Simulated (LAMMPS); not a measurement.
One boundary with several potentials: a symmetric tilt boundary about [001] in Ni (fcc), boundary plane (920) of one grain on (9-20) of the other, Σ85.

Each row is the lowest-energy structure found from many starts. Along the tilt axis the cell was three lattice constants thick for the two eam/alloy files but only one for smf7, which allows fewer structures. Only the CuNi.eam.alloy structure was found by an anneal. Part of the spread in energy may therefore come from the search, not the potential.

Potentials compared:
- EAM-type CuNi.eam.alloy: classical force field (static), pair style eam/alloy, file CuNi.eam.alloy (LAMMPS); Onat and Durukanoglu, J Phys Cond Matt, 26, 035404 (2014)
- EAM-type NiAlH_jea.eam.alloy: classical force field (static), pair style eam/alloy, file NiAlH_jea.eam.alloy (LAMMPS); Moody and Baskes, Modell Sim Mater Sci Eng, 3, 289-307 (1995)
- EAM-type smf7: classical force field (static), pair style eam, the elements' _smf7.eam files (smf7) (LAMMPS); Foiles, Phys Rev B 32, 7685 (1985)

```csv
potential,energy,excess volume,lattice constant
EAM-type CuNi.eam.alloy,1.23 J/m²,0.29 Å,3.520 Å
EAM-type NiAlH_jea.eam.alloy,1.17 J/m²,0.36 Å,3.520 Å
EAM-type smf7,1.42 J/m²,0.29 Å,3.520 Å
```
